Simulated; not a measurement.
(AlN)4/(ZnO)4 wurtzite (10-10) superlattice on AlN +2.0%, space group Pmc2_1.

The geometry comes from a PBE relaxation.

```yaml
crystal:
  lattice:
    - [3.19285, 0.00000, 0.00000]
    - [0.00000, 5.11845, 0.00000]
    - [0.00000, 0.00000, 22.38411]
  atoms:
    - { symbol: Al, position: [0.00000, 0.99332, 0.00102] }
    - { symbol: N, position: [0.00000, 0.36285, 0.00386] }
    - { symbol: Al, position: [0.50000, 0.48721, 0.04012] }
    - { symbol: N, position: [0.50000, 0.86531, 0.03803] }
    - { symbol: Al, position: [0.50000, 0.98768, 0.11943] }
    - { symbol: N, position: [0.50000, 0.36606, 0.12109] }
    - { symbol: Al, position: [0.00000, 0.48692, 0.15964] }
    - { symbol: N, position: [0.00000, 0.86600, 0.15813] }
    - { symbol: Al, position: [0.00000, 0.98692, 0.23901] }
    - { symbol: N, position: [0.00000, 0.36600, 0.24052] }
    - { symbol: Al, position: [0.50000, 0.48768, 0.27922] }
    - { symbol: N, position: [0.50000, 0.86606, 0.27756] }
    - { symbol: Al, position: [0.50000, 0.98721, 0.35852] }
    - { symbol: N, position: [0.50000, 0.36531, 0.36062] }
    - { symbol: Al, position: [0.00000, 0.49332, 0.39763] }
    - { symbol: N, position: [0.00000, 0.86285, 0.39479] }
    - { symbol: Zn, position: [0.00000, 0.99071, 0.47794] }
    - { symbol: O, position: [0.00000, 0.39436, 0.47660] }
    - { symbol: Zn, position: [0.50000, 0.50652, 0.52489] }
    - { symbol: O, position: [0.50000, 0.89581, 0.52754] }
    - { symbol: Zn, position: [0.50000, 0.00604, 0.61169] }
    - { symbol: O, position: [0.50000, 0.39594, 0.60927] }
    - { symbol: Zn, position: [0.00000, 0.50718, 0.65582] }
    - { symbol: O, position: [0.00000, 0.89608, 0.65813] }
    - { symbol: Zn, position: [0.00000, 0.00718, 0.74282] }
    - { symbol: O, position: [0.00000, 0.39608, 0.74051] }
    - { symbol: Zn, position: [0.50000, 0.50604, 0.78696] }
    - { symbol: O, position: [0.50000, 0.89594, 0.78938] }
    - { symbol: Zn, position: [0.50000, 0.00652, 0.87376] }
    - { symbol: O, position: [0.50000, 0.39581, 0.87111] }
    - { symbol: Zn, position: [0.00000, 0.49071, 0.92070] }
    - { symbol: O, position: [0.00000, 0.89436, 0.92205] }
```

Calculation: HSE06 with spin-orbit coupling (plane waves to 420 eV, PAW).  Its k-point mesh 5×3×1, Fermi–Dirac width 0.01 eV. HSE06 ran on meshes of its own (5×3×1); its edges and gaps are taken over the mesh and over extra points off it, mostly where PBE has its edges.

Task: List the levels next to the gap at (0.000, 0.000, 0.500) of this cell's own (folded) zone, from the top of the valence band (the table ends after a fixed count of bands, which can cut a degenerate set).

Result: 
```json
[
 {"band": "v8", "E − E_v (eV)": "-0.269"},
 {"band": "v7", "E − E_v (eV)": "-0.269"},
 {"band": "v6", "E − E_v (eV)": "-0.138"},
 {"band": "v5", "E − E_v (eV)": "-0.138"},
 {"band": "v4", "E − E_v (eV)": "-0.127"},
 {"band": "v3", "E − E_v (eV)": "-0.127"},
 {"band": "v2", "E − E_v (eV)": "0.000"},
 {"band": "v1", "E − E_v (eV)": "0.000"},
 {"band": "c1", "E − E_v (eV)": "2.608"},
 {"band": "c2", "E − E_v (eV)": "2.608"},
 {"band": "c3", "E − E_v (eV)": "3.705"},
 {"band": "c4", "E − E_v (eV)": "3.705"},
 {"band": "c5", "E − E_v (eV)": "5.012"},
 {"band": "c6", "E − E_v (eV)": "5.012"},
 {"band": "c7", "E − E_v (eV)": "5.588"},
 {"band": "c8", "E − E_v (eV)": "5.588"}
]
```
